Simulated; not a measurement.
The parent structure is GaSb in the zinc blende structure (space group F-43m, No. 216; a = 6.213 Å). Axes: x, y, z lie along the cube axes.

Structures relaxed with PBE, PAW, 420 eV (no spin-orbit coupling).

Base:

Simulated powder pattern, Cu Kα1, λ = 1.54056 Å (kinematic, ideal powder, no thermal factors, no anomalous dispersion; the 8 strongest lines at most, above 2 %, up to 2θ = 90°):

| 2θ (°) | I/Imax (%) | hkl |
|---|---|---|
| 24.80 | 100 | (111) |
| 41.05 | 74 | (220) |
| 48.56 | 48 | (311) |
| 59.46 | 12 | (400) |
| 65.42 | 19 | (331) |
| 74.79 | 24 | (422) |
| 80.21 | 14 | (333) |
| 89.06 | 7.8 | (440) |

Modification: a pure shear with ε_xy = ε_yx = 0.0114, atoms relaxed at fixed cell.

After the change:

Simulated powder pattern, Cu Kα1, λ = 1.54056 Å (kinematic, ideal powder, no thermal factors, no anomalous dispersion; the 8 strongest lines at most, above 2 %, up to 2θ = 90°):

```csv
2θ (°),I/Imax (%),hkl
24.61,100,(111)
24.99,100,(1 1 -1)
40.57,25,(202)
41.06,98,(220)
41.55,24,(2 0 -2)
48.24,33,(311)
48.89,31,(3 1 -1)
59.46,24,(400)
```

The indices refer to the base's conventional cell; one index is shown for lines that coincide. The space group is now Imm2 (No. 44).

The cells carry an imposed strain or load. No phonon test of stability was made. The final runs are not spin-polarised.
